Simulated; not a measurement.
# LiCl: response to strain

The parent structure is LiCl in the rock salt structure (space group Fm-3m, No. 225; a = 5.150 Å). Axes: x, y, z lie along the cube axes.

Strains are applied to the cell and any free atomic positions relax.

Computed with Kohn–Sham DFT with the PBE functional, run with PAW and 420 eV plane waves, no spin-orbit coupling.

Notes on the quantities. energy relative to the base: free energy F; pressure: mean of the normal stresses, compression positive.

```json
[
 {"change": "base", "energy relative to the base": "0 meV/atom", "band gap": "6.26 eV", "volume per atom": "17.08 Å³", "pressure": "0.00 GPa"},
 {"change": "tensor shear ε_xy = +1.71 %", "energy relative to the base": "+1.6 meV/atom", "band gap": "6.15 eV", "volume per atom": "17.07 Å³", "pressure": "0.02 GPa"},
 {"change": "tensor shear ε_xy = +1.43 %", "energy relative to the base": "+1.1 meV/atom", "band gap": "6.17 eV", "volume per atom": "17.07 Å³", "pressure": "0.01 GPa"},
 {"change": "tensor shear ε_xy = +0.86 %", "energy relative to the base": "+0.4 meV/atom", "band gap": "6.21 eV", "volume per atom": "17.08 Å³", "pressure": "0.01 GPa"},
 {"change": "tensor shear ε_xy = +1.14 %", "energy relative to the base": "+0.7 meV/atom", "band gap": "6.19 eV", "volume per atom": "17.08 Å³", "pressure": "0.01 GPa"},
 {"change": "tensor shear ε_xy = +0.57 %", "energy relative to the base": "+0.2 meV/atom", "band gap": "6.22 eV", "volume per atom": "17.08 Å³", "pressure": "0.00 GPa"},
 {"change": "tensor shear ε_xy = +2.00 %", "energy relative to the base": "+2.1 meV/atom", "band gap": "6.13 eV", "volume per atom": "17.07 Å³", "pressure": "0.02 GPa"},
 {"change": "tensor shear ε_xy = +0.29 %", "energy relative to the base": "0.0 meV/atom", "band gap": "6.24 eV", "volume per atom": "17.08 Å³", "pressure": "0.00 GPa"}
]
```

Gaps are Kohn–Sham eigenvalue differences; semilocal functionals usually give less than the measured gap. Stability against distortions was not tested.
